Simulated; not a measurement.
Starting geometry of a relaxation of a model of amorphous Bi₈Ge₆O₂₄, as a machine-learned potential (CHGNet) left it. It is a model cell: composition and starting density were chosen by hand, and all elements were melted together.

```
Bi4Ge3O12
1.0
    8.48222     0.00000     0.00000
    0.00000     8.48222     0.00000
    0.00000     0.00000     8.48222
Bi Ge O
8 6 24
Direct
  0.14229   0.80868   0.78206
  0.57055   0.24569   0.30620
  0.16551   0.19655   0.55818
  0.17191   0.99186   0.17276
  0.86430   0.88101   0.46738
  0.59418   0.51507   0.86944
  0.21175   0.51975   0.27056
  0.83697   0.14763   0.85710
  0.56852   0.63084   0.29281
  0.85371   0.48398   0.56108
  0.45956   0.11016   0.95769
  0.18488   0.35465   0.93775
  0.51211   0.89573   0.64531
  0.86702   0.73495   0.09642
  0.82163   0.57645   0.97400
  0.01160   0.39023   0.46274
  0.62463   0.00016   0.50176
  0.92214   0.66621   0.63063
  0.73899   0.36630   0.69956
  0.12896   0.24638   0.10896
  0.68430   0.78288   0.20063
  0.30723   0.92226   0.61115
  0.04557   0.31538   0.79056
  0.38573   0.70464   0.35312
  0.20928   0.55317   0.99409
  0.42778   0.07701   0.16821
  0.02457   0.07011   0.37990
  0.00714   0.71587   0.25180
  0.64168   0.22674   0.01888
  0.50297   0.47417   0.16728
  0.70013   0.51126   0.41087
  0.56373   0.69986   0.68400
  0.94737   0.90395   0.99552
  0.58492   0.00228   0.82109
  0.34835   0.31559   0.41031
  0.97862   0.98397   0.67997
  0.37250   0.28445   0.85938
  0.27730   0.98315   0.92823
```

All values below come from PBE, scalar-relativistic without spin-orbit coupling (plane waves to 420 eV, PAW). Sampling: one k-point at (1/4, 1/4, 1/4); Fermi-Dirac width 0.02 eV; no spin polarisation. The cell may change its volume and shape.

Cut-offs for bonds: Bi-Bi 3.26 Å, Bi-Ge 2.95 Å, Bi-O 2.94 Å, Ge-Ge 2.81 Å, Ge-O 2.20 Å, O-O 1.58 Å. Two cations that share two anions don't count as bonded, nor two that share one unless they lie closer than Bi-Bi 3.17 Å, Bi-Ge 2.87 Å, Ge-Ge 2.57 Å.

What does the relaxation do?

The energy falls by 44 meV/atom in 32 steps, and the largest force component goes from 0.31 to 0.021 eV/Å. Self-consistency was reached. The volume changes by +4.4 %, to 637.0 Å³ (the energy change holds a step of up to some meV/atom where a fresh plane-wave basis is taken at the new cell). Stress components of up to 0.0 GPa stay. Mean coordination at one set of cut-offs (metal atoms count anions alone where O, N, F or Cl are present): Bi 6.12 to 5.38, Ge 4.17 to 4.33, O 3.08 to 2.88.

Which 6 atoms move most, and how (Å, apart from the cell's own change and a common shift)?


| atom | dx | dy | dz |
|---|---|---|---|
| O31 | 0.05 | 0.91 | 0.54 |
| O32 | -0.63 | 0.10 | 0.75 |
| O20 | -0.46 | -0.30 | -0.68 |
| O30 | 0.70 | -0.15 | 0.22 |
| O16 | -0.60 | -0.20 | 0.02 |
| O23 | 0.10 | 0.46 | -0.40 |
